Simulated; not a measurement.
Start of a relaxation of (Ti,Ge)O2 alloy cell TiGeO4 (anatase start), prepared with a machine-learned potential:

```
CELL_PARAMETERS angstrom
      1.88813    -1.88813    -4.77853
     -7.55578    -0.00019    -0.00121
      0.00019     7.55578    -0.00121
ATOMIC_POSITIONS crystal
  Ti 0.99826 0.50135 0.99843
  Ti 0.01512 0.00138 0.00117
  Ge 0.98203 0.49663 0.49690
  Ge 0.99965 0.99869 0.50128
  Ge 0.49965 0.37628 0.12369
  Ti 0.51512 0.87617 0.12638
  Ge 0.48203 0.37190 0.62163
  Ti 0.49826 0.87343 0.62635
  O  0.10392 0.27802 0.02553
  O  0.09598 0.77173 0.02391
  O  0.08440 0.27116 0.52249
  O  0.08117 0.77023 0.52069
  O  0.58117 0.39569 0.89523
  O  0.59598 0.89891 0.89673
  O  0.58440 0.39749 0.39616
  O  0.60392 0.90053 0.40301
  O  0.39867 0.10193 0.60043
  O  0.38736 0.59495 0.59849
  O  0.42845 0.10872 0.10616
  O  0.42499 0.60522 0.10451
  O  0.89867 0.47543 0.22693
  O  0.92846 0.98116 0.23372
  O  0.88736 0.47349 0.71995
  O  0.92499 0.97951 0.73022
```

The numbers are results of PBE (plane waves to 420 eV, PAW), not measurements. Spin–orbit coupling is left out; the runs are not spin-polarised. Its k-point mesh 5×3×3, Fermi–Dirac width 0.01 eV.

Held fixed: nothing of the cell; free forces relaxed under 0.03 eV/Å.

**Question.** What does it relax into, and how much energy is released?

**Answer.** The energy falls by 0.037 eV, and the end has space group Cc, which the start had and the run cannot lower.

```
CELL_PARAMETERS angstrom
      1.88425    -1.88425    -4.79327
     -7.52974     0.00018     0.00280
     -0.00018     7.52974     0.00280
ATOMIC_POSITIONS crystal
  Ti 0.00232 0.50165 0.99938
  Ti 0.01367 0.00085 0.00319
  Ge 0.98083 0.49688 0.49718
  Ge 0.00011 0.99776 0.50116
  Ge 0.50011 0.37616 0.12276
  Ti 0.51367 0.87819 0.12585
  Ge 0.48083 0.37218 0.62188
  Ti 0.50232 0.87438 0.62665
  O  0.10526 0.27745 0.02510
  O  0.10132 0.77411 0.02696
  O  0.07990 0.27061 0.52170
  O  0.08252 0.76923 0.51977
  O  0.58252 0.39477 0.89423
  O  0.60132 0.90196 0.89911
  O  0.57990 0.39670 0.39561
  O  0.60526 0.90010 0.40245
  O  0.39754 0.09996 0.60019
  O  0.38664 0.59675 0.59991
  O  0.42809 0.10895 0.10560
  O  0.42180 0.60421 0.10141
  O  0.89754 0.47519 0.22496
  O  0.92809 0.98060 0.23395
  O  0.88664 0.47491 0.72175
  O  0.92180 0.97641 0.72921
```
